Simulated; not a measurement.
A structure of ZrSe2 on ZrSe2 (ZrSe2 octahedral (1T); facing atoms over hollows or bridges) off equilibrium:

```xyz
6
Lattice="3.7550 0.0000 0.0000 -1.8775 3.2520 0.0000 0.0000 0.0000 27.6200" Properties=species:S:1:pos:R:3 pbc="T T T"
Se     1.8775     1.0840     9.0000
Zr     0.0000     0.0000    10.5800
Se     0.0000     2.1680    12.1600
Se     0.0000     0.0000    15.4600
Zr     0.0000     2.1680    17.0400
Se     1.8775     1.0840    18.6200
```

Method: PBE+D3(BJ) (plane waves to 420 eV, PAW). No spin–orbit coupling. Its k-point mesh 9×9×1, Fermi–Dirac width 0.01 eV. A dipole correction is on.

Q: What forces act on the atoms (eV/Å, in the order given)?

A: 
| atom | Fx | Fy | Fz |
|---|---|---|---|
| Se1 | 0.000 | 0.000 | -0.129 |
| Zr2 | 0.000 | 0.000 | 0.038 |
| Se3 | 0.000 | 0.000 | 0.178 |
| Se4 | 0.000 | 0.000 | -0.178 |
| Zr5 | 0.000 | 0.000 | -0.038 |
| Se6 | 0.000 | 0.000 | 0.129 |
